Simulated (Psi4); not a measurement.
Psi4 1.11, PBE0/def2-svpd: Ti(S)(OMe)(NH2) (C[O][Ti]([NH2])=[S]), 10 atoms. The geometry is a generated start, not checked to be a minimum at this level.

| Quantity | Value |
|---|---|
| task | energy |
| method | pbe0 |
| basis | def2-svpd |
| memory | 3 GB |
| maxiter | 100 |
| keys of the molecule block | symmetry c1 |
| scf_type | df (default) |
| guess | auto, which took SAD (default) |
| scf_initial_accelerator | adiis (default) |
| e_convergence | 1e-06 (default) |
| d_convergence | 1e-06 (default) |
| dft_radial_points | 75 (default) |
| dft_spherical_points | 302 (default) |
| basis functions | 164 |
| grid points | 216534 |

```xyz
10

Ti    -0.9017     0.4337     0.7159
S     -0.6716    -1.3151     1.9525
O     -0.4481     0.0420    -0.8877
C      0.1013    -1.0576    -1.5563
H     -0.1719    -1.9937    -1.0364
H     -0.2813    -1.0893    -2.5879
H      1.1980    -0.9683    -1.5909
N      0.0798     1.7769     1.5271
H      0.5565     2.5358     1.0319
H      0.5389     1.6355     2.4318
```

Charge 0 and multiplicity 1 are set for this test and not shown to be the ground state.

One run each on 2 threads. Values of diis_max_vecs tried: 3, 6, 10 (default), 20.

Which value of diis_max_vecs needs the fewest SCF iterations, and what happens away from it?

Fewest SCF iterations, within one of each other: 6 with 12, 10 (default) with 11, 20 with 11. The count rises to 24 at 3. All converge to one solution.

| diis_max_vecs | SCF iterations | end |
|---|---|---|
| 3 | 24 | same solution |
| 6 | 12 | same solution |
| 10 (default) | 11 | same solution |
| 20 | 11 | same solution |
